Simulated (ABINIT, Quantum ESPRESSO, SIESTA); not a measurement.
# TiN (Fm-3m, 2 atoms in the cell) computed with different codes at matched settings

Self-consistent single point.

```yaml
crystal:
  lattice:
    - [0.00000, 2.12000, 2.12000]
    - [2.12000, 0.00000, 2.12000]
    - [2.12000, 2.12000, 0.00000]
  atoms:
    - { symbol: Ti, position: [0.00000, 0.00000, 0.00000] }
    - { symbol: N, position: [0.50000, 0.50000, 0.50000] }
```

Shared settings, as Quantum ESPRESSO writes them: occupations = smearing; smearing = fermi-dirac; degauss = 0.0073499 Ry; K_POINTS = automatic 18 18 18 0 0 0. Potentials and cutoffs stand in the table.

```
code                                                                                                                                  model  pressure (GPa)       cutoff
----------------  -------------------------------------------------------------------------------------------------------------------------  --------------  -----------
Quantum ESPRESSO                                                                         PBE+U, SSSP 1.1.2 precision (PBE) pseudopotentials           11.36        75 Ry
SIESTA            GGA PBE+U, numerical atomic orbitals DZP, PseudoDojo PBE standard norm-conserving potentials (rewritten from UPF to PSML)           24.65  grid 400 Ry
ABINIT                                                                                                        PBE+U, PAW (JTH v2.0 PBE PAW)           17.38        30 Ha
```

Hubbard term: U Ti-3d 6 eV in all three codes; the ortho-atomic projectors are Quantum ESPRESSO's only.

In all three runs spin polarisation is off; with an odd number of electrons in the cell that forces a metal, and a magnetic state may lie lower. The U value is a test value, and with U on an open shell several self-consistent states can exist.

The spread over the programs that give each value: pressure within 13.29 GPa.

SIESTA uses small atom-centred bases, whose incompleteness enters pressures, forces and empty levels differently from a plane-wave cutoff. The same U acts on different projectors in each program, which moves gaps, moments and pressures.

The starting cell has typed, rounded lattice constants, without a prior relaxation at this level.

Left out of this page: unnamed code (on a method kept out of this collection); GPAW, Elk and FLEUR (not drawn, or without a comparable value).
